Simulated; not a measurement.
A 32-atom cell of Cd(Se,Te) started in the zinc blende structure, site fractions Se 0.375, Te 0.625, short-range order -0.07 among the nearest mixed sites of the first mixed sublattice (0 is random, a negative value favours unlike neighbours), space group P1 at the end. The mixed sublattice has 16 sites.

The mixing enthalpy is taken against the end members in the zinc blende type (which need not be the stable form of CdSe), relaxed in the same cell and mesh.

Calculation: PBE (plane waves to 420 eV, PAW). Scalar-relativistic, without spin–orbit coupling; with elements this heavy it can move edges by tenths of an eV. Its k-point mesh 3×3×3, Fermi–Dirac width 0.01 eV.

```csv
cell,energy at zero smearing (eV),PBE gap (eV)
CdSe,-219596.740,0.495
CdTe,-243765.424,0.583
Cd8Se3Te5,-234701.865,0.437
```

### Question
Work out the mixing enthalpy per mixed site and the interaction parameter Ω of a regular solution, and the gap bowing b.

### Answer
With x = 10/16 of the second end member, ΔH = [-234701.865 − 6/16 × (-219596.740) − 10/16 × (-243765.424)] / 16 = 18.9 meV against the separate end members. Ω = ΔH / x(1 − x) = 81 meV. b = [6/16 × 0.495 + 10/16 × 0.583 − 0.437] / x(1 − x) = 0.48 eV, from this one cell.
